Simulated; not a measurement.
## A computed series for MoS2: stacking variants

Start from MoS2 in the 2H-MoS2 type structure (space group P6_3/mmc, No. 194; a = 3.173 Å, c = 12.437 Å; layered, stacked along the Cartesian z axis).

Each stacking is fully relaxed; a/√3 is a third of the long diagonal of a hexagonal layer's cell, and shifts in brackets are in units of the in-plane vectors.

Levels (PAW, earlier PAW set): r2SCAN+rVV10 (500 eV, spin-orbit coupling left out); HSE06 (420 eV, spin-orbit coupling left out).

Band gaps by level, all at the geometries relaxed with r2SCAN+rVV10:

| case | r2SCAN+rVV10 | HSE06 |
|---|---|---|
| base | 1.01 eV | 1.47 eV |
| one layer a cell, next layer shifted by a/√3 one way, start R3m | 1.02 eV | 1.42 eV |
| one layer a cell, next layer not shifted, start P-6m2 | 1.34 eV | 1.76 eV |
| two layers a cell, second turned by 180° and shifted by a/√3 the other way, start P6_3/mmc | 1.04 eV | 1.44 eV |
| two layers a cell, second shifted by a/√3 one way, start P-6m2 | 1.00 eV | 1.40 eV |
| two layers a cell, second turned by 180° and shifted by a/√3 one way, start P6_3/mmc | 1.33 eV | 1.75 eV |

Single points use the geometry relaxed with r2SCAN+rVV10. HSE06 was sampled on its mesh, a few special points and the semilocal edge points, so its gap is an upper bound. Whether these cells are dynamically stable was not tested.
